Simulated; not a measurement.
A computed series for Rh: response to strain

Start from Rh in the fcc (Cu type) structure (space group Fm-3m, No. 225; relaxed with 0.1 eV smearing).

```yaml
crystal:
  lattice:
    - [0.00000, 1.89079, 1.89079]
    - [1.89079, 0.00000, 1.89079]
    - [1.89079, 1.89079, 0.00000]
  atoms:
    - { symbol: Rh, position: [0.00000, 0.00000, 0.00000] }
```

Cartesian axes are those of the cell as printed.

Strains are applied to the cell and any free atomic positions relax.

Calculations: PBEsol, PAW, 420 eV (no spin-orbit coupling).

Candidates:
(a) tensor shear ε_xy = +0.57 %
(b) tensor shear ε_xy = +1.43 %
(c) tensor shear ε_xy = +1.71 %

Notes on the quantities. energy relative to the base: free energy F.

**Question.** Order them by energy relative to the base, highest first.

**Answer.** (c) tensor shear ε_xy = +1.71 % (+10 meV/atom), (b) tensor shear ε_xy = +1.43 % (+7.2 meV/atom), (a) tensor shear ε_xy = +0.57 % (+1.1 meV/atom)

Stability against distortions was not tested. All final runs are without spin polarisation.
